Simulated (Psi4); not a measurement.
Psi4 1.11, BP86/def2-svp: Mo(O)2(OMe)(NMe2) (C[O][Mo](=[O])(=[O])[N](C)C), 17 atoms. The geometry is a generated start, not checked to be a minimum at this level.

```json
{
 "task": "energy",
 "method": "bp86",
 "basis": "def2-svp",
 "memory": "3 GB",
 "maxiter": "100",
 "keys_of_the_molecule_block": "symmetry c1",
 "scf_type": "df (default)",
 "e_convergence": "1e-06 (default)",
 "d_convergence": "1e-06 (default)",
 "dft_radial_points": "75 (default)",
 "dft_spherical_points": "302 (default)",
 "effective_core_potentials": "those of the basis set, past Kr",
 "basis_functions": "174",
 "grid_points": "362396"
}
```

```xyz
17

Mo     0.9649     0.3705     0.7486
O      1.8045     1.7304     0.3698
O      0.7273     0.1015     2.3541
O      1.5244    -1.0770    -0.0965
C      2.2183    -2.2098    -0.5054
H      1.9667    -3.0599     0.1476
H      1.9476    -2.4589    -1.5412
H      3.3029    -2.0246    -0.4559
N     -0.7803     0.6912     0.0561
C     -1.9797     0.1236     0.6546
C     -1.1356     1.7618    -0.8641
H     -2.5276     0.8895     1.2253
H     -2.6477    -0.2710    -0.1218
H     -1.7021    -0.6901     1.3326
H     -1.7586     1.3797    -1.6832
H     -1.7001     2.5468    -0.3393
H     -0.2248     2.1964    -1.2813
```

Charge 0 and multiplicity 1 are set for this test and not shown to be the ground state.

With the defaults (diis_max_vecs = 10, diis = true, scf_initial_accelerator = adiis, damping_percentage = 0, soscf = false, soscf_start_convergence = 0.01, guess = auto, which took SAD, level_shift = 0, level_shift_cutoff = 0.01) it converges in 13 SCF iterations. One run each on 2 threads, with these changes:
- guess = sapgau
- diis = false, scf_initial_accelerator = none, damping_percentage = 60
- diis_max_vecs = 3
- level_shift = 0.1, level_shift_cutoff = 0.001
- soscf = true, soscf_start_convergence = 0.001
- guess = huckel
- soscf = true
- damping_percentage = 20
- guess = sadno

Which runs fail or end elsewhere than the default run?

No convergence: diis_max_vecs = 3; diis = false, scf_initial_accelerator = none, damping_percentage = 60 (the run ends without SCF convergence in 100 iterations). The rest reach the solution of the defaults.

| setting | SCF iterations | JK calls | end |
|---|---|---|---|
| soscf = true | 10 | 41 | same solution |
| soscf = true, soscf_start_convergence = 0.001 | 11 | 27 | same solution |
| level_shift = 0.1, level_shift_cutoff = 0.001 | 12 | 13 | same solution |
| the defaults | 13 | 14 | same solution |
| guess = sadno | 15 | 15 | same solution |
| guess = huckel | 15 | 49 | same solution |
| guess = sapgau | 19 | 19 | same solution |
| damping_percentage = 20 | 26 | 27 | same solution |
| diis_max_vecs = 3 | 100 | 101 | no convergence |
| diis = false, scf_initial_accelerator = none, damping_percentage = 60 | 100 | 101 | no convergence |

An SOSCF iteration holds several JK calls; a Hückel guess adds calls on atoms. 1 further run of the study ended by our limits or in an error and is left out.
